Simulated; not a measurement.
A calculation on Ni3Ge (Pm-3m, No. 221, 4 atoms in the cell; start mp-21008) returned lattice constant a 3.525 Å, formation enthalpy -0.343 eV/atom.

Problem. Which level of theory produced these numbers?
A. PBE
B. r²SCAN-D4
C. PBEsol
D. r²SCAN+rVV10

Solution. C, PBEsol

The others give: PBE 3.578 Å, -0.284 eV/atom; r²SCAN-D4 3.521 Å, -0.264 eV/atom; r²SCAN+rVV10 3.521 Å, -0.264 eV/atom.

Unless a cell is named, each level is at its own relaxed cell (PBE 11.45, PBEsol 10.95, r²SCAN-D4 10.92, r²SCAN+rVV10 10.91 Å³/atom).

The crystal itself was run without spin with PBE, r²SCAN-D4, r²SCAN+rVV10, PBEsol; a magnetic state was not tried in these runs.

Caveats: the relaxation could not lower the start's symmetry, so the cell can be a saddle point above a distorted one (PBE, r²SCAN-D4, r²SCAN+rVV10, PBEsol). The program's density-functional and Hartree–Fock values are scalar-relativistic unless marked +SOC, with PAW data made under PBE.

A start named mp-… is a Materials Project structure, which need not be a measured phase.
